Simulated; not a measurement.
Refining one setting for ZrHg (P1, 2 atoms in the cell)

```
CELL_PARAMETERS angstrom
      3.14700     0.00000     0.00000
      0.00000     3.14700     0.00000
      0.00000     0.00000     4.17000
ATOMIC_POSITIONS crystal
  Hg 0.00459 0.00190 0.00424
  Zr 0.49541 0.49810 0.49576
```

Method of the run: PBEsol, default PAW files made with PBE (plane waves).

The starting cell comes from a database of published, mostly measured structures (it also holds non-ambient and calculated ones), without a prior relaxation at this level. Its atoms were displaced at random from the sites of space group no. 123. The program's pressure includes its estimate of the finite-basis (Pulay) stress.

Held fixed: hamiltonian.xc = pbesol; hamiltonian.pseudopotentials = {kind: paw} (the program's default PAW files); scf.occupations.method = fermi_dirac; scf.occupations.width = 0.05 eV.

The k-point grid (kpoints.mp_grid.grid) was refined from run 1 to run 15, over 1 1 1, 2 2 2, 3 3 2, 3 3 3, 4 4 3, 5 5 4, 6 6 5, 7 7 6, 8 8 7, 10 10 8, 12 12 9, 14 14 11, 16 16 13, 20 20 16, 25 25 19; energies are per atom, relative to the last run.

| run | ΔF (meV/atom) | pressure (GPa) | largest force (eV/Å) | k-points | iterations |
|---|---|---|---|---|---|
| 1 | -1045.8 | -6.31 | 1.252 | 1 | 11 |
| 2 | -183.4 | -4.45 | 0.215 | 8 | 9 |
| 3 | 34.7 | -1.34 | 0.208 | 10 | 7 |
| 4 | 28.6 | -2.07 | 0.172 | 14 | 8 |
| 5 | 25.6 | -0.66 | 0.224 | 26 | 6 |
| 6 | -23.4 | -0.57 | 0.155 | 51 | 6 |
| 7 | 7.0 | -0.29 | 0.198 | 92 | 6 |
| 8 | 5.2 | -0.42 | 0.199 | 148 | 6 |
| 9 | -3.0 | -0.65 | 0.197 | 226 | 6 |
| 10 | 2.4 | -0.54 | 0.199 | 404 | 6 |
| 11 | -0.35 | -0.60 | 0.195 | 650 | 6 |
| 12 | 0.96 | -0.57 | 0.194 | 1080 | 6 |
| 13 | 0.49 | -0.60 | 0.198 | 1666 | 6 |
| 14 | 0.03 | -0.58 | 0.197 | 3204 | 6 |
| 15 | 0.00 | -0.60 | 0.196 | 5938 | 6 |

Keys are those of the program.
